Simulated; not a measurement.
Base system: CaO in the rock salt structure (space group Fm-3m, No. 225).

```xyz
2
Lattice="0.0000 2.4154 2.4154 2.4154 0.0000 2.4154 2.4154 2.4154 0.0000" Properties=species:S:1:pos:R:3 pbc="T T T"
Ca     0.0000     0.0000     0.0000
O      2.4154     2.4154     2.4154
```

Cartesian axes are those of the cell as printed.

Calculations: PBE (PAW, scalar-relativistic without spin-orbit coupling).

Strains are applied to the cell and any free atomic positions relax.

One change was made to it. Results:

```tsv
quantity	base	after
energy relative to the base (free energy F)	0 meV/atom	+3.9 meV/atom
band gap	3.66 eV	3.59 eV
valence-band top at Γ (three highest levels, from the VBM)	0.00, 0.00, 0.00 eV	0.00, -0.06, -0.11 eV
shortest interatomic distance	2.415 Å	2.415 Å
```

Question: Which change produced these results?
(A) tensor shear ε_xy = +1.14 %
(B) tensor shear ε_xy = +0.57 %
(C) tensor shear ε_xy = +1.71 %
(D) tensor shear ε_xy = +2.00 %

Answer: C, tensor shear ε_xy = +1.71 %. For comparison, the energy relative to the base in the other runs: tensor shear ε_xy = +0.57 % gives +0.4 meV/atom; tensor shear ε_xy = +1.14 % gives +1.7 meV/atom; tensor shear ε_xy = +2.00 % gives +5.3 meV/atom.

Stability against distortions was not tested.
